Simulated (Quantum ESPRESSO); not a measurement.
**Input and output of a self-consistent single point for Co2O3F (C2/m, 12 atoms in the cell) (Quantum ESPRESSO)**

Method of the run: PBEsol, PSlibrary PAW (PBE) pseudopotentials (plane waves; Quantum ESPRESSO).

Input as run:

```fortran
&control
 calculation = 'scf'
 prefix = 'pwscf'
 outdir = './tmp'
 pseudo_dir = './'
 tprnfor = .true.
 tstress = .true.
/
&system
 ibrav = 0
 nat = 12
 ntyp = 3
 ecutwfc = 55
 ecutrho = 330
 occupations = 'smearing'
 smearing = 'fermi-dirac'
 degauss = 0.0073499
 nspin = 2
 starting_magnetization(1) = 0.333
 input_dft = 'pbesol'
/
&electrons
 conv_thr = 1.0e-11
 mixing_beta = 0.3
/
ATOMIC_SPECIES
Co    58.9332  Co.pbe-n-kjpaw_psl.1.0.0.UPF
O     15.9990  O.pbe-n-kjpaw_psl.0.1.UPF
F     18.9984  F.pbe-n-kjpaw_psl.1.0.0.UPF
ATOMIC_POSITIONS angstrom
Co    3.6971070515    0.0000000000    1.3134021132
Co    1.3495639485    0.0000000000    3.1243668868
Co    0.0000000000    0.0000000000    0.0000000000
Co   -1.9086495000    0.0000000000    2.2188845000
O    -0.0430339953    0.0000000000    1.8801495922
O     5.0897049953    0.0000000000    2.5576194078
O     2.5233355000   -1.1915589774    2.2188845000
O     2.5233355000    1.1915589774    2.2188845000
O     4.4319850000   -1.1594376772    0.0000000000
O     4.4319850000    1.1594376772    0.0000000000
F    -1.9106840826    0.0000000000    4.2824027073
F     6.9573550826    0.0000000000    0.1553662927
K_POINTS automatic
4 4 4  1 1 1
CELL_PARAMETERS angstrom
   4.4319850000    -3.0708700000     0.0000000000
   4.4319850000     3.0708700000     0.0000000000
  -3.8172990000     0.0000000000     4.4377690000
```

Log, with long lists cut:

```
     file Co.pbe-n-kjpaw_psl.1.0.0.UPF: wavefunction(s)  4S 3D renormalized
     file O.pbe-n-kjpaw_psl.0.1.UPF: wavefunction(s)  2P renormalized
     file F.pbe-n-kjpaw_psl.1.0.0.UPF: wavefunction(s)  2S 2P renormalized

     Message from routine setup:
     using ibrav=0 with symmetry is DISCOURAGED, use correct ibrav instead
     G-vector sticks info
     --------------------
     sticks:   dense  smooth     PW     G-vecs:    dense   smooth      PW
     Sum        2557    1701    487                82589    44889    7067

     bravais-lattice index     =            0
     lattice parameter (alat)  =      10.1892  a.u.
     unit-cell volume          =     815.1753 (a.u.)^3
     number of atoms/cell      =           12
     number of atomic types    =            3
     number of electrons       =        86.00
     number of Kohn-Sham states=           52
     kinetic-energy cutoff     =      55.0000  Ry
     charge density cutoff     =     330.0000  Ry
     scf convergence threshold =      1.0E-11
     mixing beta               =       0.3000
     number of iterations used =            8  plain     mixing
     Exchange-correlation= PBESOL
                           (   1   4  10   8   0   0   0)

     crystal axes: (cart. coord. in units of alat)
               a(1) = (   0.821969  -0.569532   0.000000 )
               a(2) = (   0.821969   0.569532   0.000000 )
               a(3) = (  -0.707967   0.000000   0.823042 )

     reciprocal axes: (cart. coord. in units 2 pi/alat)
               b(1) = (  0.608296 -0.877913  0.523246 )
               b(2) = (  0.608296  0.877913  0.523246 )
               b(3) = ( -0.000000  0.000000  1.215005 )

     ./Co.pbe-n-kjpaw_psl.1.0.0.UPF
     Pseudo is Projector augmented-wave + core cor, Zval =  9.0
     Shape of augmentation charge: PSQ
     Using radial grid of 1193 points,  6 beta functions with:
     Q(r) pseudized with 0 coefficients

   [... lines left out ...]
         5        O      tau(   5) = (  -0.0079812   0.0000000   0.3486980  )
         6        O      tau(   6) = (   0.9439515   0.0000000   0.4743435  )
         7        O      tau(   7) = (   0.4679851  -0.2209900   0.4115208  )
         8        O      tau(   8) = (   0.4679851   0.2209900   0.4115208  )
         9        O      tau(   9) = (   0.8219688  -0.2150327   0.0000000  )
        10        O      tau(  10) = (   0.8219688   0.2150327   0.0000000  )
        11        F      tau(  11) = (  -0.3543610   0.0000000   0.7942269  )
        12        F      tau(  12) = (   1.2903313   0.0000000   0.0288147  )

     number of k points=    20  Fermi-Dirac smearing, width (Ry)=  0.0073
                       cart. coord. in units 2pi/alat
        k(    1) = (   0.1520739   0.0000000   0.2826873), wk =   0.0312500
        k(    2) = (   0.1520739   0.0000000   0.5864386), wk =   0.0312500
        k(    3) = (   0.1520739   0.0000000  -0.3248155), wk =   0.0312500
   [... 17 lines left out ...]

     Dense  grid:    82589 G-vectors     FFT dimensions: (  60,  60,  64)

     Smooth grid:    44889 G-vectors     FFT dimensions: (  50,  50,  54)

     Initial potential from superposition of free atoms

     starting charge      85.9989, renormalised to      86.0000
     Self-consistent Calculation

     iteration #  1     ecut=    55.00 Ry     beta= 0.30
     Davidson diagonalization with overlap
     ethr =  1.00E-02,  avg # of iterations =  2.0

     total energy              =   -1001.77165649 Ry
     estimated scf accuracy    <       3.30938039 Ry

     total magnetization       =    10.82 Bohr mag/cell
     absolute magnetization    =    10.84 Bohr mag/cell

     iteration #  2     ecut=    55.00 Ry     beta= 0.30
     Davidson diagonalization with overlap
     ethr =  3.85E-03,  avg # of iterations =  2.0

     total energy              =   -1001.74630323 Ry
     estimated scf accuracy    <      10.67617448 Ry

     total magnetization       =     4.77 Bohr mag/cell
     absolute magnetization    =     4.82 Bohr mag/cell

     iteration #  3     ecut=    55.00 Ry     beta= 0.30
     Davidson diagonalization with overlap
     ethr =  3.85E-03,  avg # of iterations =  1.9

     total energy              =   -1002.69341782 Ry
     estimated scf accuracy    <       3.31988975 Ry

   [... lines left out ...]
     estimated scf accuracy    <          2.1E-11 Ry

     total magnetization       =     5.49 Bohr mag/cell
     absolute magnetization    =     5.60 Bohr mag/cell

     iteration # 38     ecut=    55.00 Ry     beta= 0.30
     Davidson diagonalization with overlap
     ethr =  1.00E-13,  avg # of iterations =  1.1

     Magnetic moment per site  (integrated on atomic sphere of radius R)
     atom   1 (R=0.143)  charge=  6.0958  magn=  0.9578
     atom   2 (R=0.143)  charge=  6.0958  magn=  0.9578
     atom   3 (R=0.143)  charge=  6.1052  magn=  0.5558
     atom   4 (R=0.143)  charge=  6.1011  magn=  1.5879
     atom   5 (R=0.143)  charge=  5.0712  magn=  0.1580
     atom   6 (R=0.143)  charge=  5.0712  magn=  0.1580
     atom   7 (R=0.143)  charge=  5.0701  magn=  0.1505
     atom   8 (R=0.143)  charge=  5.0701  magn=  0.1505
     atom   9 (R=0.143)  charge=  5.0582  magn=  0.1411
     atom  10 (R=0.143)  charge=  5.0582  magn=  0.1411
     atom  11 (R=0.146)  charge=  6.2820  magn=  0.0514
     atom  12 (R=0.146)  charge=  6.2820  magn=  0.0514
     End of self-consistent calculation

 ------ SPIN UP ------------

          k = 0.1521 0.0000 0.2827 (  5597 PWs)   bands (ev):

   -16.2518 -16.0448 -12.3147 -11.4485 -11.4282 -11.2210 -10.8668 -10.7515
    -0.5297   0.0423   0.1915   0.4546   0.6404   0.7847   1.0496   1.0784
     1.2668   1.4107   1.5455   1.8416   2.0357   2.7004   2.7342   2.7697
     3.2325   3.2670   3.7366   3.7395   3.8056   4.1192   4.1589   4.6344
     4.8245   5.0014   5.1184   5.2124   5.3209   5.4446   5.5615   5.5615
     5.9847   6.0044   6.2063   6.2521   6.4383   6.6118   6.9625   7.6008
     7.8178   8.2889   8.5475   8.7544

          k = 0.1521 0.0000 0.5864 (  5623 PWs)   bands (ev):

   -16.2123 -16.0729 -12.1205 -11.7052 -11.4597 -11.2004 -10.8773 -10.7494
    -0.1843   0.0525   0.3139   0.6937   0.7459   0.8366   0.9301   0.9874
     1.1500   1.7044   1.8123   2.0625   2.2377   2.2718   2.4697   2.8185
     2.8987   3.2378   3.4722   3.6222   3.6986   3.8477   4.0746   4.2755
     5.0053   5.0184   5.0698   5.1844   5.3754   5.5385   5.5698   5.6822
     5.9068   6.0678   6.1884   6.3472   6.6214   6.7535   6.8710   7.7819
     7.8167   7.9134   8.3102   8.3679

   [... 18 blocks of this kind left out ...]

 ------ SPIN DOWN ----------

          k = 0.1521 0.0000 0.2827 (  5597 PWs)   bands (ev):

   -16.1471 -15.9429 -12.0591 -11.1917 -11.1448 -10.9314 -10.5865 -10.4879
    -0.3266   0.2027   0.5102   0.6482   0.9410   1.1032   1.3698   1.5262
     1.7942   1.8772   1.9061   2.0876   2.4391   2.9217   2.9605   3.1741
     3.7933   3.8282   4.1919   4.2234   4.5269   4.5590   4.8182   5.5460
     5.6992   5.8161   5.8483   6.0584   6.2115   6.2800   6.3832   6.4385
     6.9936   7.1241   7.1709   7.3784   7.3984   7.8037   8.2666   8.3792
     8.6156   8.9763   9.4789   9.4945

          k = 0.1521 0.0000 0.5864 (  5623 PWs)   bands (ev):

   -16.1100 -15.9690 -11.8558 -11.4565 -11.1797 -10.9102 -10.5988 -10.4844
     0.0599   0.2949   0.5388   0.9144   1.0601   1.2746   1.2945   1.3038
     1.6428   1.9517   2.0383   2.3600   2.6096   2.7380   2.9932   3.1572
   [... lines left out ...]
     the Fermi energy is     6.7710 ev
!    total energy              =   -1002.91875261 Ry
     total magnetization       =     5.49 Bohr mag/cell
     absolute magnetization    =     5.60 Bohr mag/cell
   [... lines left out ...]

     convergence has been achieved in  38 iterations

     Forces acting on atoms (cartesian axes, Ry/au):

     atom    1 type  1   force =    -0.00866332    0.00000000   -0.00894615
     atom    2 type  1   force =     0.00866332   -0.00000000    0.00894615
     atom    3 type  1   force =     0.00000000    0.00000000    0.00000000
     atom    4 type  1   force =     0.00000000    0.00000000    0.00000000
     atom    5 type  2   force =    -0.00182852    0.00000000    0.00812677
     atom    6 type  2   force =     0.00182852    0.00000000   -0.00812677
     atom    7 type  2   force =    -0.00000000    0.00305492   -0.00000000
     atom    8 type  2   force =     0.00000000   -0.00305492    0.00000000
     atom    9 type  2   force =     0.00000000   -0.01073016    0.00000000
     atom   10 type  2   force =     0.00000000    0.01073016    0.00000000
     atom   11 type  3   force =    -0.01213599    0.00000000   -0.00734117
     atom   12 type  3   force =     0.01213599    0.00000000    0.00734117

     Total force =     0.033170     Total SCF correction =     0.000003

          total   stress  (Ry/bohr**3)                   (kbar)     P=     -174.86
  -0.00122028   0.00000000   0.00015837         -179.51        0.00       23.30
   0.00000000  -0.00115875   0.00000000            0.00     -170.46        0.00
   0.00015837   0.00000000  -0.00118695           23.30        0.00     -174.61

   JOB DONE.
```

The run converged in 38 iterations.

The starting cell comes from a database of computed structures (which also holds hypothetical and non-ambient phases and stackings), without a prior relaxation at this level. The magnetic order is the one reached from the typed start; others were not searched systematically. With a pressure of about -17 GPa the cell is away from its equilibrium volume at this level. The off-diagonal (shear) stress of 23.30 kbar is not reliable, since shear stresses from PAW runs like this one have a known fault.

Cost on one core of a shared machine: roughly 20 min.
